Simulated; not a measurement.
Reference: GaAs (F-43m), r2SCAN with spin-orbit coupling, rigid bands (plane waves, PAW); axes and stresses refer to this cell.

```xyz
2
Lattice="0.0000 2.8293 2.8293 2.8293 0.0000 2.8293 2.8293 2.8293 0.0000" Properties=species:S:1:pos:R:3 pbc="T T T"
Ga     0.0000     0.0000     0.0000
As     1.4147     1.4147     1.4147
```

The band gap is 0.89 eV and the Seebeck coefficient, n-type 1e19 cm⁻³ is -46 μV/K. The Seebeck coefficient, p-type 1e19 cm⁻³ comes out as 243 μV/K.

| Change | band gap | Seebeck coefficient, n-type 1e19 cm⁻³ | Seebeck coefficient, p-type 1e19 cm⁻³ |
|---|---|---|---|
| biaxial stress in (111) of -1.2 GPa (compression positive) | 0.76 eV | -47 μV/K | 226 μV/K |
| biaxial stress in (111) of 1.2 GPa (compression positive) | [?] | -68 μV/K | 228 μV/K |
| biaxial stress in (111) of 3.6 GPa (compression positive) | 1.01 eV | [?] | [?] |
| hydrostatic pressure of -3.6 GPa (compression positive) | 0.41 eV | -33 μV/K | 248 μV/K |
| hydrostatic pressure of 1.2 GPa (compression positive) | 1.02 eV | -69 μV/K | 241 μV/K |
| hydrostatic pressure of 7.2 GPa (compression positive) | 1.46 eV | -343 μV/K | 236 μV/K |

### Question
Complete the blanks.

### Answer

- biaxial stress in (111) of 1.2 GPa (compression positive), band gap: 0.95 eV
- biaxial stress in (111) of 3.6 GPa (compression positive), Seebeck coefficient, n-type 1e19 cm⁻³: -157 μV/K
- biaxial stress in (111) of 3.6 GPa (compression positive), Seebeck coefficient, p-type 1e19 cm⁻³: 190 μV/K

Seebeck coefficients are for the stated density at 300 K, with one relaxation time for all states and whether or not that doping can be reached. Stresses and pressures are the targets of the relaxation.  The structure type is held under load, also where the real crystal would transform.
